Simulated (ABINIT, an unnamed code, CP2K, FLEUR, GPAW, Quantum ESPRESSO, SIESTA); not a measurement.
# a (001) slab of ZrS2 (cut from a parent of space group no. 164; 6 atoms in the cell) computed with different codes at matched settings

Self-consistent single point, at a second geometry (atoms moved at random). First geometry:

```yaml
crystal:
  lattice:
    - [3.66000, 0.00000, 0.00000]
    - [-1.83000, 3.16965, 0.00000]
    - [0.00000, 0.00000, 18.73000]
  atoms:
    - { symbol: Zr, position: [0.00000, 0.00000, 0.34463] }
    - { symbol: Zr, position: [0.00000, 0.00000, 0.65537] }
    - { symbol: S, position: [0.33333, 0.66667, 0.42232] }
    - { symbol: S, position: [0.66667, 0.33333, 0.26695] }
    - { symbol: S, position: [0.33333, 0.66667, 0.73305] }
    - { symbol: S, position: [0.66667, 0.33333, 0.57768] }
```

Second geometry:
```
CELL_PARAMETERS angstrom
      3.66000     0.00000     0.00000
     -1.83000     3.16965     0.00000
      0.00000     0.00000    18.73000
ATOMIC_POSITIONS crystal
  Zr 0.00068 0.00300 0.34588
  Zr 0.98295 0.99182 0.65295
  S  0.35293 0.66932 0.42205
  S  0.67626 0.32408 0.26821
  S  0.32908 0.67102 0.73165
  S  0.65810 0.34075 0.57926
```

Shared settings, as the unnamed code writes them: kpoints.mp_grid.grid = 5 5 1; scf.occupations.method = gaussian; scf.occupations.width = 0.0073 Ry. Potentials and cutoffs stand in the table.

```tsv
code	model	ΔF from the first geometry (meV/atom)	largest force (eV/Å)	gap on the mesh (eV)	cutoff
GPAW	PBE, GPAW PAW datasets PBE (gpaw-data 1.0.1)	7.6	0.826	–	600 eV
CP2K	PBE, GPW, DZVP-MOLOPT-SR-GTH basis, GTH-PBE potentials (GTH_POTENTIALS)	7.2	0.808	1.149	grid 500 Ry
unnamed code	PBE, default PAW files	8.1	0.830	1.143	default
SIESTA	GGA PBE, numerical atomic orbitals DZP, PseudoDojo PBE standard norm-conserving potentials (rewritten from UPF to PSML)	9.8	0.896	0.957	grid 400 Ry
ABINIT	PBE, PAW (JTH v2.0 PBE PAW)	7.9	0.832	1.141	21 Ha
Quantum ESPRESSO	PBE, PseudoDojo standard norm-conserving (PBE) pseudopotentials	8.2	0.830	1.139	70 Ry
FLEUR	PBE, all-electron FLAPW (FLEUR, film geometry), scalar-relativistic valence	8.5	–	1.128	Kmax 4.6 1/bohr
```

Size of the force on each atom (eV/Å): Sizes of forces hide their directions.

```tsv
code	Zr1	Zr2	S3	S4	S5	S6
GPAW	0.352	0.826	0.309	0.193	0.096	0.649
CP2K	0.326	0.808	0.311	0.186	0.104	0.659
unnamed code	0.355	0.830	0.331	0.207	0.091	0.678
SIESTA	0.343	0.850	0.514	0.263	0.122	0.896
ABINIT	0.350	0.832	0.313	0.199	0.084	0.665
Quantum ESPRESSO	0.356	0.830	0.338	0.213	0.091	0.687
```

A dash marks a value that a program does not give, or that is left out as unsure.

No gap is tabulated for GPAW: it is not read from that output, or partly filled or unconverged empty levels leave it unsure.

Gaps are read on the mesh.

On the unnamed code's run: spin polarisation is off, though cut faces can carry moments; a gap of a slab can lie between surface states.

The spread over the programs that give each value: ΔF from the first geometry within 2.6 meV/atom; largest force within 0.088 eV/Å; gap on the mesh within 0.192 eV.

CP2K and SIESTA use small atom-centred bases, whose incompleteness enters pressures, forces and empty levels differently from a plane-wave cutoff. FLEUR treats all electrons, but the usual bases taken here (sphere radii, linearisation, local orbitals, empty states) were not tested for convergence, so the values are no reference for the others. In the gap, SIESTA (by 0.184) lies more than 0.12 eV from the median of the plane-wave programs. In the force vectors, SIESTA (by 0.234) lies more than 0.08 eV/Å from the median of the plane-wave programs.

The starting cell has typed, rounded lattice constants, without a prior relaxation at this level. The slab is cut from that crystal, and its faces are unrelaxed. For this run, on top of that: atoms moved at random.

Keys are those of the unnamed code.
